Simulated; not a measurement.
**BN: response to strain**

The reference is BN in the wurtzite structure (space group P6_3mc, No. 186).

```yaml
crystal:
  lattice:
    - [2.55452, 0.00000, 0.00000]
    - [-1.27726, 2.21228, 0.00000]
    - [0.00000, 0.00000, 4.22456]
  atoms:
    - { symbol: B, position: [0.33333, 0.66667, 0.00019] }
    - { symbol: B, position: [0.66667, 0.33333, 0.50019] }
    - { symbol: N, position: [0.33333, 0.66667, 0.37481] }
    - { symbol: N, position: [0.66667, 0.33333, 0.87481] }
```

Strains are applied to the cell and any free atomic positions relax.

All numbers come from plane-wave PAW DFT at the PBE level (unnamed code 420 eV), no SOC.

Candidates:
(a) isotropic strain +2.40 %
(b) isotropic strain +1.20 %
(c) isotropic strain +3.00 %

Notes on the quantities. energy relative to the base: free energy F.

**Question.** Order them by energy relative to the base, lowest first.

**Answer.** (b) isotropic strain +1.20 % (+8.7 meV/atom), (a) isotropic strain +2.40 % (+34 meV/atom), (c) isotropic strain +3.00 % (+52 meV/atom)

Whether these cells are dynamically stable was not tested.
